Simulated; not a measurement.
A thermal frame of Al3Sc (Cu3Au type, fully ordered), cell Sc8Al24, with the crystal as the starting point [in the run: it stayed crystalline; mean temperature 1467 K (target 1460 K); density 2.82 g/cm³, volume +8 % from the start crystal's], from MD with PBE at 1460 K. These are PBE (plane waves, PAW) values and carry that method's errors.

- plane-wave cutoff: 420 eV
- k-points: 2x2x2 mesh shifted by half a step
- Fermi-Dirac width: 0.126 eV
- spin: not polarised; no spin-orbit coupling

A check of the k-sampling: on the last frame of the same run a denser mesh moved the PBE forces by 0.040 eV/Å rms, the static pressure by 0.10 GPa and the free energy by 5 meV/atom.

```xyz
32
Lattice="8.4050 0.0000 0.0000 0.0000 8.4050 0.0000 0.0000 0.0000 8.4050" Properties=species:S:1:pos:R:3:forces:R:3 pbc="T T T"
Al   -0.1212    1.7621    2.4054  -0.417  -0.597  -0.486
Al    1.9865   -0.5527    2.0842  -1.123   0.472   0.381
Al    2.0450    1.8002    0.0112  -1.659   0.158  -0.214
Sc   -0.1282   -0.3379    0.0213  -0.073  -0.602   1.056
Al   -0.4156    1.7479    6.5213   0.529   0.160  -0.955
Al    2.0276   -0.4141    6.4981  -0.443   0.102  -0.250
Al    1.5748    1.8086    4.5994   0.514  -0.694  -0.613
Sc   -0.5594   -0.3057    4.5541   1.381  -0.001  -1.191
Al   -0.2101    5.9053    2.4577  -0.254   1.206  -1.019
Al    1.5837    3.8504    2.0819   0.985  -0.150   0.861
Al    1.5873    5.5813    0.0978   0.688   1.121  -0.191
Sc   -0.4985    3.6433    0.1758   2.029   1.379   0.031
Al   -0.1394    6.0827    6.3915  -0.284  -1.075   0.425
Al    1.8879    3.8277    6.2781  -0.867  -0.445   0.798
Al    1.9079    5.9214    4.4649  -0.507   0.223  -0.725
Sc   -0.3812    3.9418    4.2616   0.264  -0.460   1.470
Al    3.5879    1.8244    2.2771   0.423  -0.360  -0.085
Al    6.1739   -0.2125    2.2505  -0.504  -0.293  -0.194
Al    6.3176    1.6012    0.0166  -1.861  -0.089   0.906
Sc    3.9544    0.0394    0.1829   1.086  -2.629  -0.044
Al    4.3078    1.5801    6.3023  -0.630   0.472   1.049
Al    6.0163   -0.6790    6.5558  -0.650   0.340   0.140
Al    5.8680    1.8846    4.2140   1.659  -1.187  -0.317
Sc    3.7831   -0.2239    4.2739   0.767  -0.630  -0.027
Al    3.8317    5.9526    2.2498   0.215  -0.273  -0.358
Al    6.1688    4.1047    2.2511  -1.229  -1.209   0.452
Al    5.9076    5.7780    0.2897   0.236   1.310  -0.624
Sc    3.9643    3.7525    0.2129   0.187  -0.190  -0.315
Al    3.8875    5.3890    6.2034   0.340   1.847   1.352
Al    6.1738    3.9719    6.5642  -0.656  -0.348  -0.908
Al    5.6574    5.9254    4.2667   1.081   0.269   0.177
Sc    3.9595    3.5084    4.3236  -1.225   2.170  -0.582
```

```
Quantity                                                                                   Result
---------------------------------------------------------------------------  --------------------
free energy on this k-sampling (the code's own zero, frozen cores included)           -29995.0 eV
static pressure (no kinetic part)                                                       -0.67 GPa
rms force component                                                                    0.865 eV/Å
largest force                                                                2.84 eV/Å on atom 20
```

Static stress tensor (GPa, compression positive):
```
-1.04  -0.13  -0.35
-0.13  -0.72   0.09
-0.35   0.09  -0.27
```
